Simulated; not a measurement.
A periodic model of molten carbon (C₁₉₂): The frame is taken from the liquid, at a set temperature of 4500 K (mean kinetic temperature of the stretch 4666 K), run with the CHGNet potential and a short-range wall. The volume is set by the preparation, not predicted. It is a model cell: composition and starting density were chosen by hand, and all elements were melted together. Levels lie close to the Fermi energy in this frame, and no moments were tried. The stretch lasted under a few ps.

```
C
1.0
   11.75260     0.00000     0.00000
    0.00000    11.75260     0.00000
    0.00000     0.00000    11.75260
C
192
Direct
  0.78053   0.54063   0.71484
  0.03218   0.41090   0.06168
  0.94962   0.57117   0.80415
  0.12785   0.11987   0.51498
  0.65644   0.12663   0.53424
  0.55399   0.90837   0.59109
  0.03086   0.42721   0.84359
  0.74912   0.47431   0.23401
  0.57940   0.69355   0.06034
  0.17746   0.63025   0.52436
  0.75725   0.91840   0.95307
  0.82079   0.81441   0.27150
  0.63177   0.10343   0.14567
  0.38508   0.43080   0.72962
  0.18448   0.24639   0.13175
  0.24348   0.39517   0.47763
  0.12900   0.32154   0.03894
  0.12783   0.74855   0.36459
  0.22623   0.68783   0.43317
  0.66849   0.72049   0.12200
  0.38989   0.53524   0.91312
  0.38397   0.76811   0.34145
  0.53425   0.14616   0.06574
  0.85632   0.63136   0.36357
  0.88600   0.42440   0.33323
  0.38017   0.11750   0.64443
  0.50391   0.50802   0.44883
  0.12628   0.58993   0.85032
  0.41878   0.14184   0.04788
  0.32788   0.11485   0.54049
  0.91748   0.50266   0.71322
  0.40083   0.95140   0.90377
  0.36473   0.78341   0.75699
  0.81542   0.79656   0.68495
  0.59260   0.14196   0.64894
  0.34042   0.46853   0.32463
  0.98657   0.42896   0.55923
  0.05641   0.57740   0.16699
  0.52487   0.91969   0.71711
  0.05184   0.31897   0.73387
  0.95306   0.96036   0.55589
  0.35733   0.38436   0.41743
  0.04328   0.82270   0.64590
  0.75200   0.13771   0.33206
  0.96495   0.60985   0.09878
  0.47031   0.84339   0.87504
  0.23819   0.31954   0.61934
  0.98053   0.98452   0.32900
  0.36729   0.73426   0.99231
  0.75590   0.18925   0.52587
  0.98742   0.07225   0.15307
  0.90736   0.43512   0.00396
  0.11923   0.53725   0.00416
  0.14534   0.00837   0.50951
  0.68410   0.23646   0.96494
  0.71241   0.48764   0.80431
  0.69878   0.79427   0.23872
  0.45535   0.68724   0.57592
  0.62655   0.68090   0.46534
  0.34106   0.16489   0.82481
  0.40668   0.40521   0.92540
  0.59249   0.78853   0.31833
  0.29913   0.66960   0.18743
  0.12610   0.02506   0.72806
  0.87694   0.52409   0.26131
  0.24308   0.32452   0.21491
  0.81479   0.35908   0.85503
  0.53700   0.09909   0.53209
  0.16690   0.88558   0.87446
  0.23892   0.05566   0.19861
  0.48115   0.16268   0.37812
  0.31284   0.97610   0.12141
  0.81203   0.01327   0.04596
  0.56852   0.56889   0.38503
  0.47645   0.34722   0.74260
  0.23488   0.79983   0.80052
  0.67234   0.96044   0.89535
  0.49284   0.76914   0.27620
  0.14325   0.75255   0.73143
  0.71214   0.05880   0.81921
  0.45241   0.32629   0.86343
  0.32359   0.97660   0.38763
  0.78510   0.16671   0.79590
  0.98632   0.52762   0.01393
  0.22414   0.49640   0.30725
  0.58020   0.63043   0.66740
  0.65064   0.78820   0.83437
  0.02860   0.16397   0.45390
  0.76458   0.80621   0.78693
  0.36367   0.18191   0.44322
  0.41916   0.50115   0.20303
  0.32683   0.26195   0.27730
  0.88181   0.89945   0.48194
  0.92413   0.13798   0.22403
  0.07670   0.46843   0.17975
  0.62002   0.11218   0.75007
  0.69675   0.35086   0.02926
  0.94659   0.09230   0.53276
  0.80997   0.39832   0.96379
  0.71005   0.62657   0.49943
  0.39296   0.61402   0.19175
  0.92141   0.36533   0.76321
  0.17636   0.64756   0.74059
  0.31375   0.87388   0.29680
  0.83698   0.73159   0.99367
  0.29983   0.86793   0.17351
  0.45183   0.41370   0.26035
  0.57908   0.22939   0.32536
  0.85002   0.20063   0.38854
  0.51133   0.31950   0.23672
  0.01252   0.64716   0.87005
  0.02810   0.74936   0.12899
  0.04767   0.40245   0.42611
  0.75852   0.24878   0.87042
  0.98799   0.73861   0.60616
  0.93737   0.02173   0.05501
  0.09535   0.82772   0.05700
  0.45462   0.20134   0.91277
  0.20142   0.87696   0.32767
  0.06226   0.68415   0.25505
  0.11373   0.94384   0.35313
  0.34715   0.53556   0.71189
  0.74128   0.05841   0.12120
  0.07176   0.39021   0.64543
  0.99587   0.98855   0.95605
  0.31039   0.61015   0.97939
  0.60645   0.68668   0.84767
  0.26347   0.99010   0.51048
  0.18072   0.63404   0.26034
  0.48330   0.74873   0.96312
  0.15669   0.45423   0.88899
  0.67247   0.53242   0.33679
  0.01794   0.51743   0.61551
  0.30580   0.75109   0.10260
  0.69446   0.87018   0.48021
  0.14231   0.00967   0.82981
  0.52986   0.65199   0.76077
  0.44562   0.39941   0.48875
  0.19843   0.62212   0.98129
  0.27462   0.62263   0.69582
  0.69690   0.46575   0.08793
  0.66654   0.58565   0.02507
  0.81954   0.08234   0.24958
  0.34243   0.67779   0.39855
  0.77476   0.62639   0.97389
  0.58132   0.87659   0.81685
  0.54237   0.29058   0.64137
  0.81946   0.80859   0.91585
  0.64842   0.15600   0.25834
  0.88960   0.90792   0.35118
  0.91765   0.13941   0.63237
  0.95542   0.33588   0.35994
  0.14024   0.43615   0.39195
  0.17994   0.13953   0.68982
  0.78412   0.79750   0.48113
  0.12448   0.22312   0.81207
  0.19327   0.43096   0.20561
  0.18725   0.73812   0.04184
  0.44295   0.55868   0.81197
  0.38284   0.03069   0.80939
  0.13265   0.14797   0.16437
  0.16624   0.21171   0.58441
  0.06418   0.63029   0.55297
  0.24541   0.24589   0.82373
  0.06797   0.93071   0.61447
  0.67632   0.59373   0.89711
  0.06770   0.05775   0.90964
  0.81786   0.28434   0.48263
  0.01485   0.15492   0.92444
  0.91433   0.73748   0.11044
  0.49340   0.81732   0.51355
  0.35598   0.71181   0.66695
  0.28841   0.34391   0.72479
  0.27004   0.05766   0.31111
  0.84519   0.17812   0.71160
  0.87565   0.38694   0.52002
  0.85869   0.47336   0.43533
  0.09589   0.24210   0.92746
  0.95602   0.19995   0.33974
  0.58740   0.80413   0.44021
  0.38044   0.02129   0.00133
  0.50946   0.29876   0.52394
  0.30034   0.17612   0.34309
  0.07269   0.88919   0.95564
  0.42518   0.01301   0.69854
  0.66778   0.94269   0.55716
  0.88074   0.79882   0.57729
  0.77205   0.55507   0.42186
  0.70325   0.58786   0.62213
  0.57116   0.16406   0.94631
  0.42710   0.60558   0.47248
  0.86472   0.72065   0.44233
```

All values below come from PBE-D3(BJ), scalar-relativistic without spin-orbit coupling (plane waves to 420 eV, PAW). Sampling: one k-point at (1/4, 1/4, 1/4); Fermi-Dirac width 0.1 eV; no spin polarisation. One k-point is coarse where levels lie close to the Fermi energy, as here: forces can move by some tenths of an eV/Å on a denser mesh.

What static pressure (without the ions' kinetic part) does the frame have on this sampling and cutoff?

2.59 GPa

Which atoms bear the largest forces, and how large is the r.m.s. force component?

C64 (14.14 eV/Å along [0.05, 0.32, -0.95]), C175 (13.51 eV/Å along [0.63, -0.12, -0.77]), C153 (13.33 eV/Å along [0.98, 0.19, 0.10]), C100 (12.23 eV/Å along [0.53, -0.43, 0.73]), C37 (12.18 eV/Å along [0.09, -0.86, -0.50]), C43 (11.62 eV/Å along [0.84, -0.12, 0.53]), C136 (11.04 eV/Å along [0.23, -0.56, 0.80]), C109 (10.06 eV/Å along [-0.93, 0.17, 0.31]). The r.m.s. component is 3.28 eV/Å.
